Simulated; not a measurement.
Consider the energy of configuration A over configuration B. The value is E(A) − E(B).

Cell A: a supercell of 64 sites of Rh (fcc, Fm-3m) with H off the lattice sites (4 Rh at 1.75 Å); spin state with PBE: run without spin, k-point mesh 4×4×4.
```yaml
crystal:
  lattice:
    - [10.83881, 0.00000, 0.00000]
    - [5.41940, 9.38668, 0.00000]
    - [5.41940, 3.12889, 8.84985]
  atoms:
    - { symbol: Rh, position: [0.00003, 0.00003, 0.00003] }
    - { symbol: Rh, position: [0.00003, 0.00003, 0.24990] }
    - { symbol: Rh, position: [0.99993, 0.99993, 0.49999] }
    - { symbol: Rh, position: [0.99993, 0.99993, 0.75015] }
    - { symbol: Rh, position: [0.00003, 0.24990, 0.00003] }
    - { symbol: Rh, position: [0.00003, 0.24988, 0.24988] }
    - { symbol: Rh, position: [0.00117, 0.24887, 0.49998] }
    - { symbol: Rh, position: [0.00003, 0.24988, 0.75021] }
    - { symbol: Rh, position: [0.99993, 0.49999, 0.99993] }
    - { symbol: Rh, position: [0.00117, 0.49998, 0.24887] }
    - { symbol: Rh, position: [0.00117, 0.49998, 0.49998] }
    - { symbol: Rh, position: [0.99993, 0.49999, 0.75015] }
    - { symbol: Rh, position: [0.99993, 0.75015, 0.99993] }
    - { symbol: Rh, position: [0.00003, 0.75021, 0.24988] }
    - { symbol: Rh, position: [0.99993, 0.75015, 0.49999] }
    - { symbol: Rh, position: [0.99983, 0.75006, 0.75006] }
    - { symbol: Rh, position: [0.24990, 0.00003, 0.00003] }
    - { symbol: Rh, position: [0.24988, 0.00003, 0.24988] }
    - { symbol: Rh, position: [0.24887, 0.00117, 0.49998] }
    - { symbol: Rh, position: [0.24988, 0.00003, 0.75021] }
    - { symbol: Rh, position: [0.24988, 0.24988, 0.00003] }
    - { symbol: Rh, position: [0.24998, 0.24998, 0.24998] }
    - { symbol: Rh, position: [0.24998, 0.24998, 0.50005] }
    - { symbol: Rh, position: [0.24988, 0.24988, 0.75021] }
    - { symbol: Rh, position: [0.24887, 0.49998, 0.00117] }
    - { symbol: Rh, position: [0.24998, 0.50005, 0.24998] }
    - { symbol: Rh, position: [0.24887, 0.49998, 0.49998] }
    - { symbol: Rh, position: [0.24905, 0.50002, 0.75047] }
    - { symbol: Rh, position: [0.24988, 0.75021, 0.00003] }
    - { symbol: Rh, position: [0.24988, 0.75021, 0.24988] }
    - { symbol: Rh, position: [0.24905, 0.75047, 0.50002] }
    - { symbol: Rh, position: [0.24905, 0.75047, 0.75047] }
    - { symbol: Rh, position: [0.49999, 0.99993, 0.99993] }
    - { symbol: Rh, position: [0.49998, 0.00117, 0.24887] }
    - { symbol: Rh, position: [0.49998, 0.00117, 0.49998] }
    - { symbol: Rh, position: [0.49999, 0.99993, 0.75015] }
    - { symbol: Rh, position: [0.49998, 0.24887, 0.00117] }
    - { symbol: Rh, position: [0.50005, 0.24998, 0.24998] }
    - { symbol: Rh, position: [0.49998, 0.24887, 0.49998] }
    - { symbol: Rh, position: [0.50002, 0.24905, 0.75047] }
    - { symbol: Rh, position: [0.49998, 0.49998, 0.00117] }
    - { symbol: Rh, position: [0.49998, 0.49998, 0.24887] }
    - { symbol: Rh, position: [0.49659, 0.49659, 0.49659] }
    - { symbol: Rh, position: [0.49659, 0.49659, 0.76023] }
    - { symbol: Rh, position: [0.49999, 0.75015, 0.99993] }
    - { symbol: Rh, position: [0.50002, 0.75047, 0.24905] }
    - { symbol: Rh, position: [0.49659, 0.76023, 0.49659] }
    - { symbol: Rh, position: [0.50002, 0.75047, 0.75047] }
    - { symbol: Rh, position: [0.75015, 0.99993, 0.99993] }
    - { symbol: Rh, position: [0.75021, 0.00003, 0.24988] }
    - { symbol: Rh, position: [0.75015, 0.99993, 0.49999] }
    - { symbol: Rh, position: [0.75006, 0.99983, 0.75006] }
    - { symbol: Rh, position: [0.75021, 0.24988, 0.00003] }
    - { symbol: Rh, position: [0.75021, 0.24988, 0.24988] }
    - { symbol: Rh, position: [0.75047, 0.24905, 0.50002] }
    - { symbol: Rh, position: [0.75047, 0.24905, 0.75047] }
    - { symbol: Rh, position: [0.75015, 0.49999, 0.99993] }
    - { symbol: Rh, position: [0.75047, 0.50002, 0.24905] }
    - { symbol: Rh, position: [0.76023, 0.49659, 0.49659] }
    - { symbol: Rh, position: [0.75047, 0.50002, 0.75047] }
    - { symbol: Rh, position: [0.75006, 0.75006, 0.99983] }
    - { symbol: Rh, position: [0.75047, 0.75047, 0.24905] }
    - { symbol: Rh, position: [0.75047, 0.75047, 0.50002] }
    - { symbol: Rh, position: [0.75006, 0.75006, 0.75006] }
    - { symbol: H, position: [0.56250, 0.56250, 0.56250] }
```

Cell B: a supercell of 64 sites of Rh (fcc, Fm-3m) with H off the lattice sites (6 Rh at 1.95 Å); spin state with PBE: run without spin, k-point mesh 4×4×4.
```
CELL_PARAMETERS angstrom
     10.83881     0.00000     0.00000
      5.41940     9.38668     0.00000
      5.41940     3.12889     8.84985
ATOMIC_POSITIONS crystal
  Rh 0.99991 0.00009 0.00009
  Rh 0.99991 0.00009 0.24991
  Rh 0.99972 0.00028 0.50000
  Rh 0.99972 0.00028 0.75000
  Rh 0.99991 0.24991 0.00009
  Rh 0.99997 0.24997 0.24997
  Rh 0.00003 0.25003 0.49997
  Rh 0.99997 0.24997 0.75010
  Rh 0.99972 0.50000 0.00028
  Rh 0.00003 0.49997 0.25003
  Rh 0.00003 0.49997 0.49997
  Rh 0.99972 0.50000 0.75000
  Rh 0.99972 0.75000 0.00028
  Rh 0.99997 0.75010 0.24997
  Rh 0.99972 0.75000 0.50000
  Rh 0.99838 0.75054 0.75054
  Rh 0.24990 0.00003 0.00003
  Rh 0.25000 0.00028 0.24972
  Rh 0.24946 0.00162 0.49946
  Rh 0.25000 0.00028 0.75000
  Rh 0.25000 0.24972 0.00028
  Rh 0.24997 0.25003 0.25003
  Rh 0.24997 0.25003 0.49997
  Rh 0.25000 0.24972 0.75000
  Rh 0.24946 0.49946 0.00162
  Rh 0.24997 0.49997 0.25003
  Rh 0.24946 0.49946 0.49946
  Rh 0.24765 0.49765 0.75235
  Rh 0.25000 0.75000 0.00028
  Rh 0.25000 0.75000 0.24972
  Rh 0.24765 0.75235 0.49765
  Rh 0.24765 0.75235 0.75235
  Rh 0.50003 0.99997 0.99997
  Rh 0.50000 0.00028 0.24972
  Rh 0.50000 0.00028 0.50000
  Rh 0.50003 0.99997 0.75003
  Rh 0.50000 0.24972 0.00028
  Rh 0.50010 0.24997 0.24997
  Rh 0.50000 0.24972 0.50000
  Rh 0.50054 0.24838 0.75054
  Rh 0.50000 0.50000 0.00028
  Rh 0.50000 0.50000 0.24972
  Rh 0.50235 0.49765 0.49765
  Rh 0.50235 0.49765 0.75235
  Rh 0.50003 0.75003 0.99997
  Rh 0.50054 0.75054 0.24838
  Rh 0.50235 0.75235 0.49765
  Rh 0.50054 0.75054 0.75054
  Rh 0.75003 0.00003 0.00003
  Rh 0.75009 0.00009 0.24991
  Rh 0.75003 0.00003 0.49990
  Rh 0.74997 0.99997 0.75003
  Rh 0.75009 0.24991 0.00009
  Rh 0.75009 0.24991 0.24991
  Rh 0.75028 0.24972 0.50000
  Rh 0.75028 0.24972 0.75000
  Rh 0.75003 0.49990 0.00003
  Rh 0.75028 0.50000 0.24972
  Rh 0.75162 0.49946 0.49946
  Rh 0.75028 0.50000 0.75000
  Rh 0.74997 0.75003 0.99997
  Rh 0.75028 0.75000 0.24972
  Rh 0.75028 0.75000 0.50000
  Rh 0.74997 0.75003 0.75003
  H  0.37500 0.62500 0.62500
```

Computed with an electronic-structure code (plane waves, PAW), its PAW set soft_1, cutoff 420 eV, 500 eV for r2SCAN. The structures are at rest with PBE, within the held lattices; other levels are single points on them. Neutral cells; Fermi-Dirac smearing of at most 0.10 eV in the solids, energies taken to zero width. The lattices are those relaxed with PBE, so at other levels the solids can be strained, which adds to the spread. Larger cells are relaxed from a start prepared with the learned potential CHGNet, on a coarser mesh till forces fall under 0.03 eV/Å, which some starts already meet. A dispersion term (D3(BJ), or D4 for r2SCAN) was computed beside these levels and is taken off wherever the name lacks it. Space groups of crystals are read within 0.01 Å. No zero-point or thermal terms. The structures are the rest points that the relaxations reached, not proven lowest. No correction for cell size. Cell A has symmetry F-43m within 0.02 Å and got no random move, so less symmetric positions, which may lie lower, weren't tried. Cell B has symmetry Fm-3m within 0.02 Å and got no random move, so less symmetric positions, which may lie lower, weren't tried.

Question: Give the value at the level PBE.

Answer: 0.27 eV for A less B, so B lies lower.

Question: What do the other levels give, and how wide is the spread?

Answer: 
```tsv
Functional	value (eV)	less PBE
r2SCAN	0.19	-0.08
```

The levels shown span 0.08 eV, from r2SCAN (0.19) to PBE (0.27).

The program is a quantum-chemistry and plane-wave code.
